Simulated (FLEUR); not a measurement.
# A series of runs on Tc (Fm-3m, 1 atom in the cell)

```
Tc
1.0
    0.00000     1.92773     1.92773
    1.92773     0.00000     1.92773
    1.92773     1.92773     0.00000
Tc
1
Cartesian
  0.00000   0.00000   0.00000
```

Base run A: FLEUR with LDA (Perdew-Zunger), all-electron FLAPW (FLEUR), scalar-relativistic valence, self-consistent single point.

Its settings: lnonsphr = {Tc: 8}; Kmax = 4.2 1/bohr; GmaxXC = 16.8 1/bohr; xcFunctional = pz; jspins = 1; l_soc = F; mode = hist; fermiSmearingEnergy = 0.00367493 Htr; mesh (inpgen div1-3) = 15 15 15; inpgen gamma flag = false; Gmax = 16.8 1/bohr; numbands = 0; maxIterBroyd = 25; imix = Anderson; alpha = 0.05; precondParam = 0; minDistance = 1e-05 me/bohr^3; ctail = T; kcrel = 0; coretail_lmax = 0; theta = 0.

The starting cell comes from a database of computed structures (which also holds hypothetical and non-ambient phases and stackings), without a prior relaxation at this level. Spin polarisation is off. Values depend on the basis (sphere radii, cutoffs, local orbitals), which need not be converged.

ΔF is the free energy per atom less that of run A. 

Runs:
- B: lnonsphr = {Tc: 3}
- C: lnonsphr = {Tc: 4}
- D: lnonsphr = {Tc: 5}
- E: lnonsphr = {Tc: 6}
- F: lnonsphr = {Tc: 10}

Q: What does run E change against A?

A: The free energy goes up by 2.9 meV/atom.

Q: What does run D change against A?

A: The free energy goes up by 7.4 meV/atom.

| run | ΔF (meV/atom) |
|---|---|
| A | 0.00 |
| B | 20.3 |
| C | 10.3 |
| D | 7.4 |
| E | 2.9 |
| F | -0.23 |
